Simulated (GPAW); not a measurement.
σxx against uniaxial strain in rock-salt YN (space group 225): C11 (GPAW, LDA)

```xyz
2
Lattice="0.0000 2.4058 2.4058 2.3698 0.0000 2.4058 2.3698 2.4058 0.0000" Properties=species:S:1:pos:R:3 pbc="T T T"
Y      0.0000     0.0000     0.0000
N      2.3698     2.4058     2.4058
```

Method: LDA (Perdew-Wang 92), GPAW PAW datasets LDA (gpaw-data 1.0.1) (plane waves; GPAW). Settings: mode = pw; ecut = 1040 eV; xc = LDA; kpts = 14 14 14; mesh shift (steps) = 0 0 0; occupations.name = fermi-dirac; occupations.width = 0.01 eV; nbands = -8; convergence.density = 1e-06 e/electron; convergence.energy = 1e-06 eV/electron; convergence.bands = -6; symmetry.symmorphic = false; symmetry.tolerance = 0.0005; maxiter = 120. The cell above is the first row's. The rows stretch one cube axis (x) by the strain ε and hold the other two. Stress is positive in tension. In all rows fractional positions and the k mesh are held.

| ε (%) | σxx (GPa) |
|---|---|
| -1.5 | -6.14 |
| -1.0 | -3.95 |
| -0.5 | -1.90 |
| 0.0 | 0.03 |
| 0.5 | 1.86 |
| 1.0 | 3.58 |
| 1.5 | 5.19 |
| 2.0 | ? |

**Question.** Fit σxx against ε with a parabola, and predict the withheld value at ε = 2.0.

**Answer.** Least squares gives σxx = 0.036 + 3.7721·ε - 0.2262·ε². Residuals (row less fit): -0.009, 0.012, 0.007, -0.006, -0.005, -0.002, 0.005; standard error 0.010 (degrees of freedom: 4). The slope at ε = 0, 3.7721 GPa per cent, gives C11 ≈ 100 × 3.7721 = 377 GPa, for the static lattice. At the withheld row, σxx = 0.036 + 3.7721 × 2.0 - 0.2262 × 2.0² = 6.675 GPa. The calculation gives 6.71 GPa, 0.035 GPa above the prediction (0.3 % of the range of σxx in the table). The row lies outside the fitted rows, so this is an extrapolation. From the scatter of the fitted rows alone, a prediction at this place has a standard error of 0.018 GPa, so the miss is 2.0 times that.

Carrying the step between the two nearest rows on in a straight line would have given 6.80, off by 0.09; series whose last step already gives the withheld value aren't shown. The reference cell has the volume at which an earlier scan in this program and functional put its minimum by a fit. The runs keep the symmetry of the cell, so they don't test it for distortions. The unstrained cell stands at a pressure of -0.03 GPa, and the constants belong to that pressure. By symmetry this strain leaves no force on the atoms; the largest in the rows is 0.000 eV/Å. LDA closes the gap of YN, which is really a semiconductor, and without a gap such slopes are sensitive to mesh and smearing. Cutoffs and mesh are single choices, not tested for convergence of this quantity. Series with a scatter that would blur these digits, or in which a gap closes, are not shown. Strain series were run only where this level's volume lies within 10 % of a first guess from the measured size.
